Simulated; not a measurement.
Band structure of a (001) slab of CsBr (cut from a parent of space group no. 221; 6 atoms in the cell).

```
CELL_PARAMETERS angstrom
      4.32562     0.00000     0.00000
      0.00000     4.32562     0.00000
      0.00000     0.00000    24.81410
ATOMIC_POSITIONS crystal
  Cs 0.99087 0.99890 0.36931
  Cs 0.01011 0.00761 0.54247
  Cs 0.00762 0.99636 0.71659
  Br 0.49608 0.49174 0.28336
  Br 0.48780 0.50148 0.45972
  Br 0.50752 0.50391 0.62855
```

Computed with PBE, PAW files (plane waves).

Settings: basis.ecutwfc = 420 eV; kpoints.mp_grid.grid = 3 3 1; hamiltonian.xc = pbe; hamiltonian.pseudopotentials = {kind: paw} (the program's default PAW files); scf.occupations.method = fermi_dirac; scf.occupations.width = 0.1 eV; kpoints.band_path.path = [[0.5, 0.5, 0.0], [0.0, 0.0, 0.0], [0.0, 0.5, 0.0], [0.5, 0.5, 0.0]]; kpoints.band_path.npoints = 8.

The starting cell comes from a database of computed structures (which also holds hypothetical and non-ambient phases and stackings), without a prior relaxation at this level. The slab is cut from that crystal, and its faces are unrelaxed. Its atoms were displaced at random. Spin polarisation is off, though cut faces can carry moments; the slab shows no gap. The two faces of this cut differ, and no dipole correction was used.

Levels in eV from the Fermi level, bands 21 to 28:
```csv
point,21,22,23,24,25,26,27,28
M,-2.32,-0.84,-0.84,-0.49,0.87,2.16,2.16,2.40
Γ,-1.83,-0.67,-0.54,-0.15,-0.15,1.09,1.25,2.27
X,-1.84,-0.95,-0.44,-0.11,0.76,0.96,2.18,2.90
```

Bands cross the Fermi level along this path, so the cell is metallic at this level. This comes from the polar cut, with a Br layer on one face and a Cs layer on the other: the field across the slab pushes levels of the two faces together. Bulk CsBr is a wide-gap insulator. Without a dipole correction, the levels also depend on the vacuum thickness.

Keys are those of the program.
